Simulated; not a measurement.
Take WC (space group P-6m2, No. 187; a = 2.9122 Å, c = 2.8362 Å) as the base.

Computed with Kohn–Sham DFT with the r2SCAN functional, run with PAW and 500 eV plane waves, no SOC.

For the base:

| Item | Result |
|---|---|
| Lattice parameter a | 2.912 Å |
| c/a ratio | 0.974 |

Perturbation: O takes the place of C on all its sites, then cell and atoms are relaxed.

Tabulated Pauling electronegativity and covalent radius: C 2.55, 0.76 Å; O 3.44, 0.66 Å.

Task: What happens to the lattice parameter a and c/a ratio?

Result: The lattice parameter a shrinks by 0.187 Å to 2.725 Å; the c/a ratio increases by 0.259 to 1.233.

Whether these cells are dynamically stable was not tested. As relaxed here, WO is a hypothetical phase, not in the database extracts checked. No Hubbard U is applied, and correlation can decide whether such a compound is a metal. All final runs are without spin polarisation. WO kept the space group P-6m2 and six neighbours around each atom on relaxing, but its cell changed shape markedly.
